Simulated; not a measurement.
A computed series for ZrSe2: response to strain

The reference is ZrSe2 in the CdI2 type structure (space group P-3m1, No. 164; a = 3.660 Å, c = 5.841 Å; layered, stacked along the Cartesian z axis; relaxed with 0.1 eV smearing).

Strains are applied to the cell and any free atomic positions relax.

Calculations: Kohn–Sham DFT with the PBEsol-D3(BJ) functional, run with PAW and 420 eV plane waves, scalar-relativistic without spin-orbit coupling.

Candidates:
(a) isotropic strain −2.00 %
(b) isotropic strain −3.00 %
(c) isotropic strain +1.50 %
(d) isotropic strain +2.50 %

Notes on the quantities. energy relative to the base: free energy F.

**Question.** Order them by energy relative to the base, lowest first.

**Answer.** (c) isotropic strain +1.50 % (+6.3 meV/atom), (a) isotropic strain −2.00 % (+13 meV/atom), (d) isotropic strain +2.50 % (+17 meV/atom), (b) isotropic strain −3.00 % (+31 meV/atom)

Whether these cells are dynamically stable was not tested. The final runs are not spin-polarised.
